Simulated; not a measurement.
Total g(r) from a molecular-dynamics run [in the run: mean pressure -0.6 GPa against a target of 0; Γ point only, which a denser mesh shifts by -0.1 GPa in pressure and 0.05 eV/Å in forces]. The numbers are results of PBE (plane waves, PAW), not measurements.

| r (Å) | g(r) |
|---|---|
| 1.02 | 0.00 |
| 1.14 | 0.00 |
| 1.26 | 0.00 |
| 1.38 | 0.00 |
| 1.50 | 0.00 |
| 1.62 | 0.01 |
| 1.74 | 0.27 |
| 1.86 | 2.09 |
| 1.98 | 3.07 |
| 2.10 | 1.91 |
| 2.22 | 0.60 |
| 2.34 | 0.18 |
| 2.46 | 0.04 |
| 2.58 | 0.01 |
| 2.70 | 0.02 |
| 2.82 | 0.11 |
| 2.94 | 0.43 |
| 3.06 | 1.35 |
| 3.18 | 2.25 |
| 3.30 | 2.52 |
| 3.42 | 1.86 |
| 3.54 | 1.27 |
| 3.66 | 1.32 |
| 3.78 | 1.63 |
| 3.90 | 1.49 |
| 4.02 | 1.01 |
| 4.14 | 0.47 |
| 4.26 | 0.25 |
| 4.38 | 0.31 |
| 4.50 | 0.49 |

**Question.** Which system gave this curve?
A) GaN (zinc blende; a metastable form), crystal, 1788 K (so hot that an open crystal may lose its volatile element)
B) Si15P, liquid, 2135 K
C) Li (bcc), crystal, 438 K
D) Mo (bcc), crystal, 287 K, 6.9 GPa

**Answer.** A, GaN (zinc blende; a metastable form), crystal, 1788 K (so hot that an open crystal may lose its volatile element)
